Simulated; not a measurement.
CdSe: energy against volume

CdSe (zinc blende, F-43m, 29.739 Å³/atom at rest, cube axes along x, y and z) under an equal strain ε along all three axes. PBE in a plane-wave DFT program (PAW, default set), 420 eV, 9×9×9 Γ-centred mesh, Fermi-Dirac smearing 0.05 eV; ions are relaxed within the symmetry of each cell.

Here V stands for volume and E for E less E0.

```
volume (Å³/atom)  E less E0 (meV/atom)  pressure (GPa)
----------------  --------------------  --------------
27.990                           15.99            3.11
28.421                            8.81            2.24
28.856                            3.83            1.44
29.295                            0.92            0.69
29.739                            0.00           -0.01
30.188                            0.95           -0.66
30.640                            3.66           -1.25
31.098                            8.05           -1.81
31.560                           14.01           -2.32
32.497                               ?               ?
```

Taking the third-order Birch-Murnaghan form, a cubic in V^(-2/3) for E over the 9 complete rows: With u = V^(-2/3) - 0.1042, the rows have u = 0.0042754, 0.0031760, 0.0020941, 0.0010295, -0.0000205, -0.0010560, -0.0020729, -0.0030781, -0.0040674. Least squares gives E = 0.004 + 9.6·u + 860578·u² + 2797562·u³. Residuals (row less fit): -0.004, 0.005, 0.006, -0.009, -0.004, 0.000, 0.003, 0.003, -0.004; standard error 0.007 (degrees of freedom: 5). Its minimum lies at u = -0.0000056, so V0 = (0.1041944)^(-3/2) = 29.73. There d²E/du² = 1721000 and d³E/du³ = 1.679e7, so B0 = (4/9) × 29.73^(-7/3) × 1721000 × 0.160218 = 44.7 GPa (the last factor turns the table's units into GPa).

Estimate the missing E (V = 32.497); what did the run itself give?

u = -0.0060016, so E = 0.004 + 9.6 × (-0.0060016) + 860578 × (-0.0060016)² + 2797562 × (-0.0060016)³ = 30.339 meV/atom. The calculation gives 30.35 meV/atom, 0.011 meV/atom above the prediction (0.0 % of the range of E in the table). The row lies outside the fitted rows, so this is an extrapolation. From the scatter of the fitted rows alone, a prediction at this place has a standard error of 0.027 meV/atom, so the miss is 0.4 times that.

Other structures, which can take over under pressure, weren't tried. CdSe stands in this structure, whereas wurtzite is the usual form. Rows are the converged runs of the series near zero and its far end; series whose fitted rows scatter by over a few per cent of the range, as at a crossing or softening among them, aren't shown in this form.
